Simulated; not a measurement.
Base system: BN (space group P6_3/mmc, No. 194; a = 2.5005 Å, c = 6.4117 Å; layered, stacked along the Cartesian z axis).

Method: PBEsol-D3(BJ), no SOC.

For the base:

| Quantity | Result |
|---|---|
| Pressure | 0.00 GPa |
| Band gap | 4.08 eV |
| Smallest direct gap | 4.49 eV |

It is then changed as follows: an isotropic linear strain of −0.60 %, atoms relaxed at fixed cell.

### Question
How does this affect the pressure, band gap, smallest direct gap and energy relative to the base?

### Answer
The pressure (mean of the normal stresses, compression positive) goes from zero to 4.74 GPa; the band gap stays nearly unchanged at 4.09 eV (the shift is no larger than the k-point sampling of the valence-band top allows); the smallest direct gap rises by 0.02 eV, from 4.49 eV to 4.51 eV; the energy grows by 2.3 meV/atom.

Whether these cells are dynamically stable was not tested.
